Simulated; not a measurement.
Related cells compared by their work function (top / bottom face where they differ).

Cell A: a slab of Al (fcc, Fm-3m) cut along (111), 7 atoms, hexagonal cell of 2.86 Å (7.1 Å²), symmetry P-3m1, 14.0 Å thick under 16 Å of vacuum, in-plane vectors held at the crystal's; planes from bottom to top: Al × 7; all atoms within 0.5 Å of the crystal's sites, so no reconstruction; spin state with PBE: run without spin, k-point mesh 18×18×1.
```yaml
crystal:
  lattice:
    - [2.85750, 0.00000, 0.00000]
    - [1.42875, 2.47466, 0.00000]
    - [0.00000, 0.00000, 29.99882]
  atoms:
    - { symbol: Al, position: [0.00000, 0.00000, 0.26664] }
    - { symbol: Al, position: [0.33333, 0.33333, 0.34499] }
    - { symbol: Al, position: [0.66667, 0.66667, 0.42211] }
    - { symbol: Al, position: [0.00000, 0.00000, 0.50000] }
    - { symbol: Al, position: [0.33333, 0.33333, 0.57789] }
    - { symbol: Al, position: [0.66667, 0.66667, 0.65501] }
    - { symbol: Al, position: [0.00000, 0.00000, 0.73336] }
```

Cell B: a slab of Al (fcc, Fm-3m) cut along (111), 30 atoms, hexagonal cell of 5.71 Å (28.3 Å²), symmetry P-3m1, 15.8 Å thick under 15 Å of vacuum, in-plane vectors held at the crystal's; planes from bottom to top: H | Al4 × 7 | H; added, foreign or displaced atoms, above the top plane and below the bottom plane: two times H bound to 3 Al at 1.93 Å; spin state with PBE: run without spin, k-point mesh 9×9×1.
```yaml
crystal:
  lattice:
    - [5.71499, 0.00000, 0.00000]
    - [2.85750, 4.94933, 0.00000]
    - [0.00000, 0.00000, 31.09679]
  atoms:
    - { symbol: Al, position: [0.00480, 0.00480, 0.27503] }
    - { symbol: Al, position: [0.16667, 0.16667, 0.35176] }
    - { symbol: Al, position: [0.83133, 0.33434, 0.42495] }
    - { symbol: Al, position: [0.00000, 0.00000, 0.50000] }
    - { symbol: Al, position: [0.16667, 0.16667, 0.57559] }
    - { symbol: Al, position: [0.83473, 0.33264, 0.65061] }
    - { symbol: Al, position: [0.99520, 0.99520, 0.72497] }
    - { symbol: Al, position: [0.00480, 0.49040, 0.27503] }
    - { symbol: Al, position: [0.16527, 0.66736, 0.34939] }
    - { symbol: Al, position: [0.83333, 0.83333, 0.42441] }
    - { symbol: Al, position: [0.00000, 0.50000, 0.50000] }
    - { symbol: Al, position: [0.16867, 0.66566, 0.57505] }
    - { symbol: Al, position: [0.83333, 0.83333, 0.64824] }
    - { symbol: Al, position: [0.99520, 0.50960, 0.72497] }
    - { symbol: Al, position: [0.49040, 0.00480, 0.27503] }
    - { symbol: Al, position: [0.66736, 0.16527, 0.34939] }
    - { symbol: Al, position: [0.33434, 0.33434, 0.42495] }
    - { symbol: Al, position: [0.50000, 0.00000, 0.50000] }
    - { symbol: Al, position: [0.66566, 0.16867, 0.57505] }
    - { symbol: Al, position: [0.33264, 0.33264, 0.65061] }
    - { symbol: Al, position: [0.50960, 0.99520, 0.72497] }
    - { symbol: Al, position: [0.50000, 0.50000, 0.27509] }
    - { symbol: Al, position: [0.66736, 0.66736, 0.34939] }
    - { symbol: Al, position: [0.33434, 0.83133, 0.42495] }
    - { symbol: Al, position: [0.50000, 0.50000, 0.50000] }
    - { symbol: Al, position: [0.66566, 0.66566, 0.57505] }
    - { symbol: Al, position: [0.33264, 0.83473, 0.65061] }
    - { symbol: Al, position: [0.50000, 0.50000, 0.72491] }
    - { symbol: H, position: [0.16667, 0.16667, 0.75422] }
    - { symbol: H, position: [0.83333, 0.83333, 0.24578] }
```

Cell C: a slab of Al (fcc, Fm-3m) cut along (111), 16 atoms, oblique cell of 5.71 × 2.86 Å (14.1 Å²), symmetry P2/m, 15.9 Å thick under 15 Å of vacuum, in-plane vectors held at the crystal's; planes from bottom to top: H | Al2 × 7 | H; added, foreign or displaced atoms, above the top plane and below the bottom plane: two times H bound to 3 Al at 1.92–1.93 Å; spin state with PBE: run without spin, k-point mesh 9×18×1.
```
CELL_PARAMETERS angstrom
      5.71499     0.00000     0.00000
      1.42875     2.47466     0.00000
      0.00000     0.00000    31.09679
ATOMIC_POSITIONS crystal
  Al 0.01151 0.98849 0.27533
  Al 0.16172 0.33828 0.35092
  Al 0.82871 0.67129 0.42452
  Al 0.00000 0.00000 0.50000
  Al 0.17129 0.32871 0.57548
  Al 0.83828 0.66172 0.64908
  Al 0.98849 0.01151 0.72467
  Al 0.49127 0.00873 0.27527
  Al 0.66472 0.33528 0.34808
  Al 0.33373 0.66627 0.42511
  Al 0.50000 0.00000 0.50000
  Al 0.66627 0.33373 0.57489
  Al 0.33528 0.66472 0.65192
  Al 0.50873 0.99127 0.72473
  H  0.16994 0.33006 0.75508
  H  0.83006 0.66994 0.24492
```

Cell D: a slab of Al (fcc, Fm-3m) cut along (111), 9 atoms, hexagonal cell of 2.86 Å (7.1 Å²), symmetry P-3m1, 15.9 Å thick under 15 Å of vacuum, in-plane vectors held at the crystal's; planes from bottom to top: H | Al × 7 | H; added, foreign or displaced atoms, above the top plane and below the bottom plane: two times H bound to 3 Al at 1.93 Å; spin state with PBE: run without spin, k-point mesh 18×18×1.
```yaml
crystal:
  lattice:
    - [2.85750, 0.00000, 0.00000]
    - [1.42875, 2.47466, 0.00000]
    - [0.00000, 0.00000, 31.09679]
  atoms:
    - { symbol: Al, position: [0.00000, 0.00000, 0.27673] }
    - { symbol: Al, position: [0.33333, 0.33333, 0.34951] }
    - { symbol: Al, position: [0.66667, 0.66667, 0.42516] }
    - { symbol: Al, position: [0.00000, 0.00000, 0.50000] }
    - { symbol: Al, position: [0.33333, 0.33333, 0.57484] }
    - { symbol: Al, position: [0.66667, 0.66667, 0.65049] }
    - { symbol: Al, position: [0.00000, 0.00000, 0.72327] }
    - { symbol: H, position: [0.33333, 0.33333, 0.75560] }
    - { symbol: H, position: [0.66667, 0.66667, 0.24440] }
```

All numbers come from an electronic-structure code, plane waves with PAW, the program's default PAW set, cutoff 420 eV, 500 eV for r2SCAN. The structures are at rest with PBE, within the held lattices; other levels are single points on them. Neutral cells; Fermi-Dirac smearing of at most 0.10 eV in the solids, energies taken to zero width. The lattices are those relaxed with PBE, so at other levels the solids can be strained, which adds to the spread. Larger cells are relaxed from a start prepared with the learned potential CHGNet till forces fall under 0.03 eV/Å, which some starts already meet. Cells are local rest points, mostly with their start's symmetry. No correction for cell size. A dispersion term ran beside these levels; it doesn't touch the electrons. Vacuum level less Fermi level; the slabs are metallic.

What does PBE give for the work function (top / bottom face where they differ) of each cell (eV)?


```
cell   PBE
----  ----
A     4.04
B     3.96
C     3.89
D     3.81
```

With PBE the top face's value is lowest for D and highest for A.

Does the picture change with the functional?


```tsv
system	r2SCAN
A	4.08
B	3.97
C	3.87
D	3.73
```

With r2SCAN the top face's value is lowest for D and highest for A.
